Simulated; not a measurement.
Ca3(Si,Ge)O: Ca12GeO4Si3

A 20-atom cell of Ca3(Si,Ge)O started in the antiperovskite structure, site fractions Si 0.750, Ge 0.250, short-range order -0.33 in the first shell of the mixed sites (0 is random, a negative value favours unlike neighbours), space group Im-3m at the end, an ordered arrangement that its symmetry holds.

Values marked by level come from PBE (plane waves to 420 eV, PAW); PBE with spin-orbit coupling (plane waves to 420 eV, PAW); HSE06 (plane waves to 420 eV, PAW). Geometries and values that name no level are of the first. Values not marked SOC have no spin–orbit coupling; PBE gaps are too small against experiment. Its k-point mesh 3×3×3, Fermi–Dirac width 0.01 eV. HSE06 ran on meshes of its own (2×2×2); its edges and gaps are taken over the mesh and over extra points off it, mostly where PBE has its edges.

* **volume per atom**: 21.08 Å³
* **Ca–Si bonds**: 3.339 Å on average, from 3.337 to 3.340 (36)
* **Ca–O bonds**: 2.362 Å on average, from 2.362 to 2.362 (24)
* **Ca–Ge bonds**: 3.343 Å on average, from 3.343 to 3.343 (12)
* **PBE gap over the mesh and listed points off it**: closed or nearly so
* **HSE06 gap (2×2×2 mesh)**: 0.51 eV
* **PBE+SOC gap over the mesh and listed points off it**: closed or nearly so

```
CELL_PARAMETERS angstrom
      4.72373     4.72373     4.72373
     -4.72373     4.72373    -4.72373
     -4.72373     4.72373     4.72373
ATOMIC_POSITIONS crystal
  Ca 0.24977 0.25023 0.50000
  Ca 0.24977 0.74977 0.00047
  Ca 0.75023 0.25023 0.99953
  Ca 0.75023 0.74977 0.50000
  Ca 0.24977 0.49953 0.75023
  Ca 0.24977 0.00000 0.24977
  Ca 0.75023 0.50047 0.24977
  Ca 0.75023 0.00000 0.75023
  Ca 0.50000 0.74977 0.24977
  Ca 0.50000 0.25023 0.75023
  Ca 0.99953 0.74977 0.75023
  Ca 0.00047 0.25023 0.24977
  Si 0.00000 0.50000 0.50000
  Si 0.00000 0.00000 0.00000
  Si 0.50000 0.50000 0.00000
  Ge 0.50000 0.00000 0.50000
  O  0.50000 0.50000 0.50000
  O  0.50000 0.00000 0.00000
  O  0.00000 0.50000 0.00000
  O  0.00000 0.00000 0.50000
```
